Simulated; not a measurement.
Here is the system:

```xyz
4
Lattice="2.5064 0.0000 0.0501 -1.2532 2.1706 -0.0251 0.1323 0.0000 6.6147" Properties=species:S:1:pos:R:3 pbc="T T T"
B      1.3524     0.7235     4.9861
B      0.0331     1.4471     1.6537
N      0.0992     1.4471     4.9610
N      1.2863     0.7235     1.6787
```

No spin polarisation.

Computed with an electronic-structure code, PBE-D3(BJ), PAW, cutoff 420 eV, no spin-orbit coupling. Settings: 15×15×5 k-points, 0.05 eV Fermi–Dirac smearing.

Question: Predict the stress and space group.

Answer: 
- Stress (xx, yy, zz, yz, xz, xy; compression positive) = (-0.20, -0.05, 0.04, 0.00, -0.19, 0.00) GPa
- Space group = C2/c (No. 15)

The cells carry an imposed strain or load. Whether these cells are dynamically stable was not tested. The cell was made from BN (space group P6_3/mmc, No. 194; layered, stacked along the Cartesian z axis) by this change: tensor shear ε_xz = +2.00 %.
